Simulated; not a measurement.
## A computed series for GaAs: response to strain

The reference is GaAs in the zinc blende structure (space group F-43m, No. 216; a = 5.667 Å). Axes: x, y, z lie along the cube axes.

Strains are applied to the cell and any free atomic positions relax; under biaxial strain the out-of-plane vector relaxes too.

Calculations: r2SCAN/PAW, no SOC.

```csv
"biaxial strain, plane normal [001], relaxed out of plane (%)",band gap (eV)
0,0.96
0.5,0.88
1,?
1.5,0.72
2,0.64
2.5,0.56
3,0.48
```

Problem. Fit E_g = E₀ + Dε (ε in %) to the rows shown and predict the withheld row.

Solution. Least squares on the printed values gives E₀ = 0.96 eV, D = -160 meV per % of strain (largest residual 0.00 eV); this predicts 0.80 eV, and the run gives 0.80 eV, in agreement.

No phonon test of stability was made.
